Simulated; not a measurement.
Functionals compared on the (110) surface of theta Al2O3 (a metastable polymorph) in its 1x1 cell (cut with top plane Al + 2 O, bottom plane Al + 2 O), outermost plane spacing 0.20 Å in the ideal cut (in the relaxation O ended outermost), in the program (plane waves, PAW). The structure was relaxed with PBE; the other rows are single points on it, each with its references at the same level. Cutoff 420 eV (500 eV for r2SCAN). HSE06 used the coarser mesh 3x3x1.

Model: 50-atom slab, Al20O30, 13.7 Å thick at the start, 5x5x1 mesh, Fermi-Dirac 0.025 eV, dipole correction, all atoms relaxed; symmetry of the start imposed; no spin, no spin-orbit, no U. These notes are the PBE run's.

A dash marks a value that is undefined for that row or was read on another mesh.

```
functional  surface energy (J/m²)  ionisation potential (eV)  gap of the slab on its k-mesh (eV)  highest filled level below the top vacuum level (eV)          rough cost of the single point
----------  ---------------------  -------------------------  ----------------------------------  ----------------------------------------------------  --------------------------------------
PBE                          2.15                       5.99                                2.69                                                  5.46                                       –
LDA                           [?]                        [?]                                 [?]                                                   [?]   about 3 core-minutes (a rough figure)
PBEsol                       2.35                       6.04                                2.69                                                  5.53   about 3 core-minutes (a rough figure)
RPBE                         1.94                       5.85                                2.73                                                  5.31   about 3 core-minutes (a rough figure)
r2SCAN                       2.47                       6.31                                3.35                                                  5.75             very roughly 6 core-minutes
HSE06                        2.34                       7.10                                   –                                                     –  about 30 core-minutes (a rough figure)
```

Some entries are withheld; supply them.


- LDA, surface energy (J/m²): 2.55
- LDA, ionisation potential (eV): 6.33
- LDA, gap of the slab on its k-mesh (eV): 2.66
- LDA, highest filled level below the top vacuum level (eV): 5.82

The program is an electronic-structure code.
